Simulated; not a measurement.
**A computed series for AgBr: response to strain**

Take AgBr in the rock salt structure (space group Fm-3m, No. 225) as the base.

```xyz
2
Lattice="0.0000 2.8924 2.8924 2.8924 0.0000 2.8924 2.8924 2.8924 0.0000" Properties=species:S:1:pos:R:3 pbc="T T T"
Br     0.0000     0.0000     0.0000
Ag     2.8924     2.8924     2.8924
```

Cartesian axes are those of the cell as printed.

Strains are applied to the cell and any free atomic positions relax; under biaxial strain the out-of-plane vector relaxes too.

Computed with Kohn–Sham DFT with the r2SCAN functional, run with PAW and 500 eV plane waves, no spin-orbit coupling.

| variant | band gap | volume per atom | smallest direct gap |
|---|---|---|---|
| base | 1.29 eV | 24.20 Å³ | 3.20 eV |
| biaxial strain −3.01 %, plane normal [001], relaxed out of plane | 1.09 eV | (withheld) | (withheld) |
| biaxial strain −0.36 %, plane normal [001], relaxed out of plane | 1.27 eV | 24.11 Å³ | 3.20 eV |
| biaxial strain −1.88 %, plane normal [110], relaxed out of plane | 1.21 eV | 23.91 Å³ | (withheld) |
| isotropic strain −0.36 % | 1.29 eV | 23.94 Å³ | 3.24 eV |
| isotropic strain +1.50 % | 1.30 eV | 25.30 Å³ | 3.05 eV |
| isotropic strain +2.89 % | 1.31 eV | 26.36 Å³ | 2.91 eV |
| tensor shear ε_xy = −0.71 % | 1.28 eV | 24.20 Å³ | 3.17 eV |
| tensor shear ε_xz = −1.00 % | 1.28 eV | 24.20 Å³ | 3.15 eV |
| tensor shear ε_xy = −0.92 % | 1.28 eV | 24.20 Å³ | (withheld) |

### Question
What belongs in the blanks?

### Answer

- biaxial strain −3.01 %, plane normal [001], relaxed out of plane, volume per atom: 23.55 Å³
- biaxial strain −3.01 %, plane normal [001], relaxed out of plane, smallest direct gap: 3.23 eV
- biaxial strain −1.88 %, plane normal [110], relaxed out of plane, smallest direct gap: 3.11 eV
- tensor shear ε_xy = −0.92 %, smallest direct gap: 3.16 eV

Whether these cells are dynamically stable was not tested.
